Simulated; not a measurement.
The starting structures come from a database of crystals and need not be the phases stable at ambient conditions.

 Where the default PAW files enter, the runs use the earlier of the program's two default sets.

Inside the gap of an insulator the Bloch states are evanescent, with a wavenumber k + iκ along the transport direction.

Input:

```
CELL_PARAMETERS angstrom
      5.66673     0.00000     0.00000
      0.00000     5.66673     0.00000
      2.83337    -2.83337     6.36927
ATOMIC_POSITIONS crystal
  Ba 0.75000 0.75000 0.50000
  Ba 0.50000 0.50000 0.00000
  W  0.25000 0.25000 0.50000
  W  0.00000 0.00000 0.00000
  O  0.84785 0.04689 0.84280
  O  0.20311 0.94065 0.34280
  O  0.30935 0.79591 0.84280
  O  0.45409 0.40215 0.34280
  O  0.40215 0.20311 0.65720
  O  0.04689 0.30935 0.15720
  O  0.94065 0.45409 0.65720
  O  0.79591 0.84785 0.15720
```

Space group of this cell: I4_1/a. The cell is taken as given; by r2SCAN its mean pressure is -2.3 GPa.

Transport runs along the normal of the first two printed cell vectors, the (001) plane of the conventional cell.

The gap is the functional's own. No spin-orbit coupling. Mid-gap values are interpolated on the energy grid.

Question: Predict the band gap and the smallest decay constant κ at mid-gap from r2SCAN.

Answer: Gap 5.17 eV on a 6×6×6 mesh; κ = 0.564 1/Å, at the zone centre.
